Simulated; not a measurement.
Surface: C(111) 1x1 surface, 12 top atoms, 3 bilayers, bottom bilayer H-capped and fixed, every top atom capped by H; cell 7.5 x 8.7 Å; about 5 Å thick over the host's atoms, 36 atoms held. Level of theory: PBE-D3(BJ) (plane waves to 420 eV, PAW). Sampling: 2x1x1 k points. Some slab states were started with spin and the others were run without it. A thicker slab, a larger cell or a denser mesh can move such energies by a tenth of an eV or more. Energies are static: no zero-point or thermal part. Each state was relaxed from one prepared geometry.

One CH3 a cell is brought to C(111):H. Relaxed result near the molecule:

```csv
atom,x (Å),y (Å),z (Å)
H(15),1.263,2.177,7.817
H(30),0.001,4.352,7.819
H(46),2.515,-0.002,7.819
H(47),3.767,2.177,7.817
H(62),2.515,4.347,7.818
H(94),5.029,4.353,7.819
C(a0),2.503,2.806,10.269
H(a1),2.594,1.724,10.272
H(a2),1.521,3.269,10.286
H(a3),3.395,3.426,10.279
```

**Question.** What is the adsorption energy against the free CH3 and the slab before, and how much of it is dispersion?

**Answer.** -0.15 eV (negative: bound); the D3 term gives -0.14 eV of it, the free CH3 being spin-polarised. Its closest contacts to the rest of the cell: H(a2)...H(15) 2.71 Å, H(a1)...H(47) 2.76 Å, H(a3)...H(62) 2.77 Å.
